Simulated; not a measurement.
Start of a relaxation of (Ga,In)P alloy cell Ga7InP8 (zinc blende start), prepared with a machine-learned potential:

```xyz
32
Lattice="-5.5475 5.5475 5.5487 5.5475 -5.5475 5.5487 5.5507 5.5507 -5.5487" Properties=species:S:1:pos:R:3 pbc="T T T"
Ga     5.5956     2.8219    -2.8223
In     5.5762    -0.0255     0.0101
Ga     5.5363    -2.8176     2.7729
Ga     2.8208     5.5619    -2.7758
Ga    -0.0305    -0.0286    -0.0136
In     2.7483     2.8024     0.0101
Ga     2.7634    -0.0103     2.8326
Ga     5.5610     2.7872     2.8326
Ga     2.8043    -2.7452     5.5351
Ga    -0.0248     5.5755     0.0181
Ga    -0.0438     2.7625     2.7729
Ga     2.7881     5.5945     2.7729
Ga     0.0286     0.0305     5.5351
Ga     2.8017     2.7489     5.5668
Ga    -2.8187     5.5025     2.7264
Ga    -2.8023     2.7432     5.5351
P      1.3806    -1.3931     4.1780
P      7.0243     1.4807     1.4644
P      1.2948     4.2559    -1.4776
P     -1.3869     1.3869     4.1735
P      1.3002     1.2962     1.4644
P      4.2544     4.2505     1.4644
P      4.1622     1.3885     4.1656
P     -4.1544     4.1669     4.1780
P     -1.3812     4.1633     1.3806
P      1.3874     6.9318     1.3806
P      1.4822     4.0685     4.0711
P      4.1606    -4.1606     4.1735
P      1.3896     1.3926     6.9293
P      4.1581     4.1611    -4.1681
P      4.1622     1.3885    -1.5671
P      4.0700    -1.4736     1.4644
```

Level of theory: PBE (plane waves to 420 eV, PAW). Scalar-relativistic, without spin–orbit coupling. Its k-point mesh 3×3×3, Fermi–Dirac width 0.01 eV.

Held fixed: nothing of the cell; free forces relaxed under 0.03 eV/Å.

**Question.** What does it relax into, and how much energy is released?

**Answer.** The energy falls by 0.053 eV, and the end has space group Fmm2, which the start had and the run cannot lower.

```xyz
32
Lattice="-5.5604 5.5604 5.5632 5.5604 -5.5604 5.5632 5.5633 5.5633 -5.5632" Properties=species:S:1:pos:R:3 pbc="T T T"
Ga     5.5817     2.8016    -2.8309
In     5.5835    -0.0202     0.0019
Ga     5.5340    -2.7981     2.7817
Ga     2.8011     5.5897    -2.7815
Ga    -0.0223    -0.0225     0.0045
In     2.7600     2.8033     0.0019
Ga     2.7526    -0.0276     2.8310
Ga     5.5908     2.8106     2.8310
Ga     2.8025    -2.7577     5.5677
Ga    -0.0185     5.5818    -0.0056
Ga    -0.0180     2.7538     2.7817
Ga     2.8095     5.5812     2.7817
Ga     0.0225     0.0223     5.5677
Ga     2.8016     2.7617     5.5576
Ga    -2.7986     5.5419     2.7323
Ga    -2.8027     2.7579     5.5677
P      1.3728    -1.4074     4.1969
P      7.0271     1.4838     1.4584
P      1.3046     4.2586    -1.4757
P     -1.3901     1.3901     4.1971
P      1.3164     1.2993     1.4584
P      4.2640     4.2469     1.4584
P      4.1717     1.3915     4.1675
P     -4.1529     4.1876     4.1969
P     -1.3731     4.1703     1.3795
P      1.3930     6.9364     1.3795
P      1.4784     4.0848     4.0875
P      4.1703    -4.1703     4.1971
P      1.3901     1.4071     6.9427
P      4.1562     4.1732    -4.1837
P      4.1717     1.3915    -1.5508
P      4.0794    -1.4638     1.4584
```
